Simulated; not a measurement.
Starting structure for the (001) surface of beta Mo2N in its 1x1 cell (cut with top plane 2 Mo + N, bottom plane 2 Mo + N).

```xyz
12
Lattice="4.2535 0.0000 0.0000 0.0000 4.2535 0.0000 0.0000 0.0000 25.5000" Properties=species:S:1:pos:R:3 pbc="T T T"
Mo     0.0000     0.0000     9.6530
N      0.0000     2.1267     9.7390
Mo     2.1267     2.1267     9.8250
Mo     2.1267     0.0000    11.6604
N      0.0000     0.0000    11.7463
Mo     0.0000     2.1267    11.8323
Mo     2.1267     2.1267    13.6677
N      2.1267     0.0000    13.7537
Mo     0.0000     0.0000    13.8396
Mo     0.0000     2.1267    15.6750
N      2.1267     2.1267    15.7610
Mo     2.1267     0.0000    15.8470
```

These are PBE (plane waves to 420 eV, PAW) values and carry that method's errors.

Model: 12-atom slab, Mo8N4, 6.2 Å thick at the start (thin: gaps and levels are the slab's own), 8x8x1 mesh, Fermi-Dirac 0.1 eV, dipole correction, all atoms relaxed; start symmetry kept, larger cells not searched; no spin, no spin-orbit, no U.

### Question
Which atoms move most when this structure relaxes, how far, and what energy is gained?

### Answer
the energy falls by 1.48 eV. Moves over a fifth of the largest (Å, atoms counted from 1):

| atom | Δx | Δy | Δz |
|---|---|---|---|
| N2 | 0.00 | 0.00 | -0.26 |
| N11 | 0.00 | 0.00 | 0.26 |
| Mo6 | 0.00 | 0.00 | -0.17 |
| Mo7 | 0.00 | 0.00 | 0.17 |
| Mo4 | 0.00 | 0.00 | -0.16 |
| Mo9 | 0.00 | 0.00 | 0.16 |
| Mo1 | 0.00 | 0.00 | 0.13 |
| Mo12 | 0.00 | 0.00 | -0.13 |
| N5 | 0.00 | 0.00 | 0.06 |
| N8 | 0.00 | 0.00 | -0.06 |

Path of the relaxation:

| step | E − E_final (eV) | largest force component (eV/Å) |
|---|---|---|
| 1 | 1.477 | 2.793 |
| 2 | 0.192 | 0.901 |
| 3 | 0.056 | 0.719 |
| 4 | 0.004 | 0.183 |
| 5 | 0.002 | 0.110 |
| 6 | 0.000 | 0.013 |
| 7 | 0.000 | 0.014 |
